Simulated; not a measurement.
A computed series for ZrC: response to strain

Consider ZrC in the rock salt structure (space group Fm-3m, No. 225; a = 4.7088 Å; relaxed with 0.1 eV smearing). Axes: x, y, z lie along the cube axes.

Strains are applied to the cell and any free atomic positions relax.

The values are results of Kohn–Sham DFT with the PBE functional, run with PAW and 420 eV plane waves, spin-orbit coupling left out, not measurements.

Candidates:
(a) uniaxial strain ε_zz = +2.00 %
(b) uniaxial strain ε_zz = +2.50 %
(c) uniaxial strain ε_zz = −0.50 %

Notes on the quantities. energy relative to the base: free energy F.

Question: Order them by energy relative to the base, lowest first.

Answer: (c) uniaxial strain ε_zz = −0.50 % (+0.5 meV/atom), (a) uniaxial strain ε_zz = +2.00 % (+7.0 meV/atom), (b) uniaxial strain ε_zz = +2.50 % (+11 meV/atom)

Stability against distortions was not tested. All final runs are without spin polarisation.
